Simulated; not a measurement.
A periodic model of amorphous Hf39O80 on germanium (001): The first 56 atoms are the crystal; the cell repeats, so the film has two interfaces. The lateral cell is the crystal's; the film's thickness and make-up were set by hand, and it can trade atoms with the crystal's faces.

The film was packed at random, melted and quenched by ab initio MD while the crystal's atoms were held, annealed with the faces free, and all was then relaxed with DFT. The hot cell started wider than the set density and was brought back towards it in steps. It is a model cell: composition and starting density were chosen by hand. No dispersion term was used.

```xyz
175
Lattice="11.5200 0.0000 0.0000 0.0000 11.5200 0.0000 0.0000 0.0000 23.1486" Properties=species:S:1:pos:R:3 pbc="T T T"
Ge     1.0281     3.9236     0.5112
Ge     4.9143     2.1849     0.4366
Ge     1.0203    10.2697    23.0269
Ge     4.2697     7.5809     0.5213
Ge     6.7250     4.2578     0.1167
Ge     9.8005     1.4252     0.0607
Ge     8.0013    10.9552     0.3647
Ge    10.4356     7.4345     0.3912
Ge    11.3000     0.1664     1.6114
Ge     2.9009     2.9564     1.8927
Ge     0.2951     5.9398     1.7588
Ge     2.7552     9.2487     1.5535
Ge     6.0580     0.3538     1.6931
Ge     8.6224     3.1459     1.4897
Ge     5.7897     5.9791     1.7422
Ge     8.7194     8.9073     1.6178
Ge     1.3834     1.4441     3.1037
Ge     4.2532     4.6715     3.2450
Ge     1.6268     7.5423     3.1066
Ge     4.4225    10.4436     2.9932
Ge     7.3776     1.7994     3.1697
Ge    10.0790     4.5904     2.9441
Ge     7.2411     7.4897     3.1137
Ge    10.0950    10.2360     3.2267
Ge    11.5098     3.1101     4.3762
Ge     2.9930     0.2189     4.5337
Ge     0.1270     8.8658     4.5724
Ge     2.9035     6.1573     4.7208
Ge     5.8071     3.1818     4.5104
Ge     8.6503     0.2369     4.6285
Ge     5.7423     8.9392     4.5322
Ge     8.7099     5.9859     4.4613
Ge     1.4001     4.5445     5.9024
Ge     4.3248     1.7723     5.9075
Ge     1.6169    10.2741     5.9765
Ge     4.4035     7.5687     6.1926
Ge     7.2885     4.5977     5.9499
Ge    10.2012     1.6606     5.9203
Ge     7.0313    10.4361     6.0725
Ge    10.1850     7.3644     5.9026
Ge     0.1289     0.1909     7.2877
Ge     2.8457     3.1269     7.3017
Ge     0.0180     5.9200     7.4369
Ge     3.0471     9.1698     7.7111
Ge     5.5038     0.3907     7.5825
Ge     8.7835     3.1333     7.3140
Ge     5.6090     5.7695     7.4820
Ge     8.6706     8.8889     7.1830
Ge     1.7603     1.4025     8.7275
Ge     4.2453     4.2182     9.0343
Ge     1.4079     7.5872     8.7572
Ge     3.7095    11.1799     9.2914
Ge     7.3016     1.7004     8.6849
Ge    10.1160     4.5147     8.9002
Ge     7.4875     7.0574     8.3703
Ge    10.2909    10.0969     8.5736
Hf     9.9973     2.0272    18.9054
Hf     4.9057     7.6604    17.4640
Hf     7.3693     4.3932    17.8311
Hf     7.8482    11.1553    20.8098
Hf     5.0212     0.9329    21.1036
Hf     5.6811     3.2627    11.5357
Hf    11.5149     5.1855    15.6940
Hf     9.9061     9.9548    18.3816
Hf     2.3458     2.8359    13.6808
Hf     1.5245     1.8686    17.3642
Hf     4.3344     9.1394    20.4058
Hf     6.9737     0.7131    13.6059
Hf     7.9035     7.6322    18.8822
Hf     1.9219     9.6251    17.4514
Hf     1.5721     0.1140    20.3260
Hf     3.6946     4.6937    22.9489
Hf     9.9175     5.8352    20.3461
Hf    11.0433     2.9790    11.3452
Hf     6.0307     6.1438    21.0281
Hf     7.1533    10.8894    16.4402
Hf     3.0833     6.2022    11.4171
Hf     6.0507     6.2273    13.1790
Hf    11.1535     8.3555    15.1252
Hf     7.9327     9.1002    12.9145
Hf     4.2015     3.9891    19.0625
Hf     4.0161     0.3473    12.2005
Hf     0.5727     8.2825    20.4523
Hf     4.0590     9.2252    14.2782
Hf     9.3564    11.2143    10.8395
Hf     3.0229     5.9867    14.6216
Hf    11.3050     8.4576    11.3181
Hf     5.5045     3.0420    15.5080
Hf     8.3625     3.7917    13.9767
Hf     0.8387     3.2439    20.9879
Hf     1.6656     5.8328    18.6829
Hf     8.7759     5.8116    11.3711
Hf    10.7974     1.7340    14.9065
Hf     8.0712     7.3783    15.5838
Hf     0.9943    10.7842    13.0901
O      7.6804    10.5089    14.6293
O      6.3423     1.0645    15.7238
O      6.4731     2.7929    13.6389
O      1.8490     4.4271    15.1626
O     10.0830     7.9044    19.5609
O      7.9371     6.6548    20.7327
O      0.2698     2.6332    13.1839
O      2.9739     9.9583    12.7539
O      9.6213     0.2471    19.7765
O      8.1346     9.6017    19.4857
O      0.0023    10.6503    11.4113
O      2.7553     3.2915    17.7291
O      3.7854     2.5653    12.1135
O      1.6411     7.5472    10.6761
O      7.3983     7.3081    11.8863
O      5.8795    10.5187    20.7599
O      3.0200     5.5228     9.5777
O     11.4280     9.4955    16.7926
O      5.4417     3.5712    17.4460
O      2.0972     0.0313    18.0926
O     10.2093     3.8218    15.0502
O      9.8666     1.5199    11.3117
O      2.1637     4.2842    19.9878
O      3.4477    11.0765    20.6791
O     11.4619     8.6500    22.4528
O     10.1010     6.6908    15.7325
O      3.6618     6.0166    18.2241
O      8.2229     0.2984     9.3486
O      6.9414     1.3530    20.8614
O      6.8752     2.8224    10.0444
O     10.4701     3.7207    20.2198
O      8.7488     8.5775    17.1763
O      0.4408     8.7719    13.2990
O      0.2884     4.9617    17.5867
O      2.5967     9.8077    15.5730
O      0.4493     6.2204    20.3306
O      2.2127     0.8630    12.9677
O      2.3540     5.0091    12.7918
O      5.1437    10.8991    13.6930
O      6.1483     4.9441    19.4151
O      6.7909     6.7013    17.1350
O      5.8088     7.7514    19.4621
O      4.3344     4.9446    21.1155
O      4.8892     5.0546    14.5956
O      8.8188     1.7229    14.0828
O      8.6389     5.8882     9.3392
O      8.8143     5.7169    18.5313
O      8.2945     2.8162    18.4817
O      1.3649     7.8242    18.4181
O      5.0342     7.8103    21.9289
O      9.6573     4.2262    12.3268
O      0.2983    10.1298    19.4906
O      9.9864     6.2361    22.2714
O      2.9010     6.4099     0.0831
O      1.6180     1.5588    21.6685
O      2.4856     8.5342    20.8697
O      5.9000     9.3573    16.7701
O      9.3714     9.1617    11.4698
O      8.9027    11.2941    17.2857
O      1.1254     6.9193    15.1835
O     11.4113     8.6504     9.2090
O     10.4557     6.7318    11.7091
O      1.2948     1.8218    15.3905
O      0.6240     1.8193    19.3586
O     10.8877     1.8855    17.0688
O      7.1815     4.6541    12.2564
O      7.8637     5.8601    14.2885
O      3.9061     7.5187    15.7250
O      9.2764     8.5305    14.2682
O     11.1329    11.3391    14.3791
O      4.9408     5.4043    11.6207
O      4.3206     2.1752    19.8472
O      3.9136     7.3349    13.1324
O      3.7327     9.0885    18.4098
O      6.4582     8.0785    14.2113
O      5.8437     1.1362    11.8863
O      0.9345     2.3416    10.0923
O      3.8206     2.3232    14.8986
O      7.4880     3.8847    15.8710
O      7.7890    10.9785    12.1611
```

All values below come from PBE, scalar-relativistic without spin-orbit coupling (plane waves to 420 eV, PAW). Sampling: a 2×2×1 Γ-centred mesh; Fermi-Dirac width 0.05 eV; no spin polarisation. On the 2D mesh stress components reach 0.5 GPa and force components 0.20 eV/Å. The crystal spans z = 23.0 to 9.3 Å across the cell's face (c = 23.1 Å).

Cooling (nominally 790 K/ps over its main leg) ran many orders faster than in experiment, which tends to leave more defects and strain. A cell of this size samples the disorder only roughly.

log10 of the states by slice (weights in the atoms' Voronoi cells, binned by the atoms' height, so slices without atoms are blank; states per eV and 1 Å slice, plus 0.01; Gaussian width 0.15 eV), x = z in Å, y = E - EF in eV:

```
|88678768777989897997957|
|88678768777989897987967|
|88678768777989897897967|
|78678768777989897897957|
|78678768776989897887957|
|88678768776988887887957|
|88678768776888887887957|
|88678768776888887887957|
|88688768765878886887957|
|78678768765777875776857|
|78677767764666774666857|
|77577767764554452455747|
|77577667764543221234636|
|67566657663442110123536|
|55355545642331100002414|
|44245535642321000001313|
|65244424531210000002414|
|76466536644321000113525|
|87567657764532100114635|
|77567647764542110113635|
|88577757764553110124636|
|88678768765543110114646|
|88677768764442110113536|
|88678768765442110123636|
|88678868775543311324646|
|78688868775664542645646|
|78688868775786776867746|
|78678868686887987888857|
|78688867787988997888967|
|78688767787999998999977|
|77678767788999998999977|
|77567657787999998999977|
|76466647787999998989977|
|76455646787989998989977|
|76456546787999998989977|
|76456546787998998989977|
|76456546787998997989977|
|76466546787998997989977|
|76466546686999998989976|
|76466646687989998989977|
|76466646677999998989967|
```
Scale: ten equal steps from -1.933 (start of '0') to 1.234 (end of '9'), in the order '0123456789'; x runs from 0.503 to 22.6, y from -6.00 (bottom) to 4.00 (top).

The cell's highest filled and lowest empty level lie 0.2 eV apart on this mesh. This is a spacing of the whole cell's levels, not the band gap of bulk germanium or of the oxide; no band offsets are read from this model.
